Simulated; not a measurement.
**Generalised stacking-fault line: Sc (hcp), prismatic {10-10} plane, cut in the gap of 0.96 Å, slip along 1/3<11-20>**

Calculation: PBE (plane waves to 420 eV, PAW).

One fault in a tilted periodic cell of 12 layers (17.240 Å high, held); atoms relax along the normal alone, which with the held height raises the peaks somewhat. Slip vector 3.318 Å long. k-points: Γ-centred 12×8×3 mesh; occupations: Fermi-Dirac, 0.10 eV; spin polarisation not allowed. Scalar-relativistic, no spin-orbit coupling.

```json
[
 {"fraction of slip": "0.000", "γ (mJ/m²)": "0"},
 {"fraction of slip": "0.083", "γ (mJ/m²)": "104"},
 {"fraction of slip": "0.167", "γ (mJ/m²)": "363"},
 {"fraction of slip": "0.250", "γ (mJ/m²)": "661"},
 {"fraction of slip": "0.333", "γ (mJ/m²)": "908"},
 {"fraction of slip": "0.417", "γ (mJ/m²)": "1056"},
 {"fraction of slip": "0.500", "γ (mJ/m²)": "1103"},
 {"fraction of slip": "0.583", "γ (mJ/m²)": "1056"},
 {"fraction of slip": "0.667", "γ (mJ/m²)": "908"},
 {"fraction of slip": "0.750", "γ (mJ/m²)": "661"},
 {"fraction of slip": "0.833", "γ (mJ/m²)": "363"},
 {"fraction of slip": "0.917", "γ (mJ/m²)": "104"}
]
```

```
Quantity                                                                                            Result
--------------------------------------------------------------------------  ------------------------------
highest fault energy on the line                                            1100 mJ/m² at 0.50 of the slip
inner minima (faults that can rest on this line)                               none on the points computed
steepest rise (ideal shear stress of rigid slip, from neighbouring points)                          11 GPa
pressure of the held cell at the peak                                                             0.77 GPa
```
